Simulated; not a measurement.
Consider KTaO₃ in the cubic perovskite structure (space group Pm-3m, No. 221; a = 4.023 Å). Axes: x, y, z lie along the cube axes.

(Cell as relaxed with PBE.)

Levels (PAW, earlier PAW set): PBE (420 eV, scalar-relativistic without spin-orbit coupling); r2SCAN (500 eV, scalar-relativistic without spin-orbit coupling).

Each level relaxes its own structure.

```csv
base,PBE,r2SCAN
volume per atom,13.02 Å³,12.70 Å³
lattice parameter a,4.023 Å,3.989 Å
band gap,2.17 eV,2.64 eV
```

Perturbation: a pure shear with ε_xz = ε_zx = -0.0093, atoms relaxed at fixed cell.

```csv
quantity,PBE,r2SCAN
band gap,2.14 eV,(withheld)
"pressure (mean of the normal stresses, compression positive)",0.02 GPa,(withheld)
smallest direct gap,2.74 eV,(withheld)
shift of the gap caused by the change,-0.03 eV,(withheld)
```

Given the PBE results, estimate those of r2SCAN.


- band gap, r2SCAN: 2.60 eV
- pressure (mean of the normal stresses, compression positive), r2SCAN: 0.02 GPa
- smallest direct gap, r2SCAN: 3.22 eV
- shift of the gap caused by the change, r2SCAN: -0.04 eV

PBE's band gap lies 0.468 eV below r2SCAN's; PBE's smallest direct gap lies 0.486 eV below r2SCAN's; the two agree on the pressure. Neither level is exact; r2SCAN is the comparison here, not a measurement.

With Ta present, leaving out spin-orbit coupling can change the band edges. The cells carry an imposed strain or load. Whether these cells are dynamically stable was not tested.
